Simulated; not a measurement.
AlP under load (space group I-4m2), r2SCAN with spin-orbit coupling, rigid bands. Condition of this run: biaxial stress xx = yy = 1 GPa (compression positive) (the target of the relaxation). Band gap 1.85 eV, N_c = 1.19e19 cm⁻³ and N_v = 3.31e19 cm⁻³ at 300 K, conductivity masses along z (a = (0.00, 2.72, 2.76) Å; b = (2.72, 0.00, 2.76) Å; c = (2.72, 2.72, 0.00) Å) of 0.271 mₑ (electrons) and 0.730 mₑ (holes). Take k_BT = 0.02585 eV.

Question: A film of it is 5 nm thick, with its normal along the direction named. Estimate the confinement energies in an infinite well.

Answer: ħ²π²/(2m t²) = 0.376 eV·nm²/(m/mₑ × t²) gives 55.5 meV for electrons and 20.6 meV for holes, so the gap would widen to about 1.93 eV. Finite barriers and nonparabolic bands lower this, and among valleys or bands with the same edge energy the heaviest mass along the normal sets the lowest level, not this average; where the load splits them, the splitting counts too.

Question: Find the intrinsic carrier density and the intrinsic Fermi level.

Answer: n_i = √(N_c N_v) exp(−E_g/2k_BT) = 1.98e19 × exp(−35.78) = 5.7e3 cm⁻³. The level lies (k_BT/2) ln(N_v/N_c) = 13 meV from mid-gap (positive towards the conduction band). Each 0.1 eV added to the gap lowers n_i by a factor of 6.9.

Question: What thermal injection velocity √(2k_BT/πm) limits a ballistic channel along the direction named?

Answer: 1.03e7 cm/s for electrons and 6.30e6 cm/s for holes, a ratio of √(m_h/m_e) = 1.64, for dilute carriers.

Rigid bands with the computed gap; masses take one relaxation time for all states.
